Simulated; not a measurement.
Start from HfC in the rock salt structure (space group Fm-3m, No. 225; a = 4.651 Å; relaxed with 0.1 eV smearing). Axes: x, y, z lie along the cube axes.

The values are results of Kohn–Sham DFT with the PBE functional, run with PAW and 420 eV plane waves, no SOC, not measurements.

Strains are applied to the cell and any free atomic positions relax.

One change was made to it. Results:

```tsv
quantity	base	after
energy relative to the base (free energy F)	0 meV/atom	+5.5 meV/atom
shortest interatomic distance	2.326 Å	2.326 Å
```

Which change produced these results?
A) tensor shear ε_xy = +1.43 %
B) tensor shear ε_xy = +0.57 %
C) tensor shear ε_xy = +1.71 %

A, tensor shear ε_xy = +1.43 %. For comparison, the energy relative to the base in the other runs: tensor shear ε_xy = +1.71 % gives +7.9 meV/atom; tensor shear ε_xy = +0.57 % gives +0.9 meV/atom.

Whether these cells are dynamically stable was not tested. The final runs are not spin-polarised.
